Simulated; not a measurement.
Consider TiB$_{2}$ (space group P6/mmm, No. 191).

```
TiB2
1.0
    2.99392     0.00000     0.00000
   -1.49696     2.59281     0.00000
    0.00000     0.00000     3.15953
Ti B
1 2
Direct
  0.00000   0.00000   0.00000
  0.66667   0.33333   0.50000
  0.33333   0.66667   0.50000
```

Calculations: LDA, PAW, 420 eV (no spin-orbit coupling).

For the base:

```
Property    Value
--------  -------
Pressure  0.0 GPa
Band gap     zero
```

Now apply this change: an isotropic linear strain of +2.50 %, atoms relaxed at fixed cell.

Question: What does the calculation give for the energy relative to the base, pressure and band gap after the change?

Answer: The energy rises by 38 meV/atom; the pressure (mean of the normal stresses, compression positive) goes from zero to -18.1 GPa; the band gap is still zero.

Both cells were solved on a Γ-centred 13×13×10 k-mesh with Fermi–Dirac smearing of 0.05 eV. Whether these cells are dynamically stable was not tested. All final runs are without spin polarisation.
